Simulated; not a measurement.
CO on the 1x1 (101) surface of anatase TiO2 (cut with top plane O), one in a 2x1 cell, energies for each (39.6 Å²). Energies are against CO(g), without zero-point or thermal terms; each row is named by its start (#2, #3: further inequivalent places of a kind).

Host crystal: anatase TiO2, with a band gap (PBE, scalar-relativistic without spin-orbit coupling).

Method: PBE with D3(BJ) dispersion (plane waves to 420 eV, PAW).

Set-up: 38 atoms, 9.4 Å thick at the start under the adsorbate (thin: gaps and levels are the slab's own); mesh 3x4x1; 0.01 eV smearing; dipole correction on; 14 atoms held, the rest relaxed; each run with such symmetry as its start has; no spin, no spin-orbit, no U.

A negative adsorption energy means that the adsorbate is more stable on the surface than in its reference. Starts that drift may end in the same place. Heights count from the host atoms within 0.3 Å of the top one.

| starting site | E_ads (eV) | height (Å) | nearest host atom (Å) | bonded to | change of the vacuum step (eV) | lateral drift (Å) |
|---|---|---|---|---|---|---|
| top O | -0.43 | 1.46 | Ti 2.53 | Ti | -0.65 | 2.6 |
| top O #2 | -0.43 | 1.46 | Ti 2.53 | Ti | -0.65 | 2.0 |
| over Ti at depth 0.9 Å | -0.43 | 1.47 | Ti 2.53 | Ti | -0.65 | 1.0 |
| over Ti at depth 1.4 Å | -0.43 | 1.46 | Ti 2.54 | Ti | -0.65 | 2.3 |
| hollow O-O-O over O at depth 4.4 Å | -0.43 | 1.46 | Ti 2.54 | Ti | -0.64 | 2.8 |
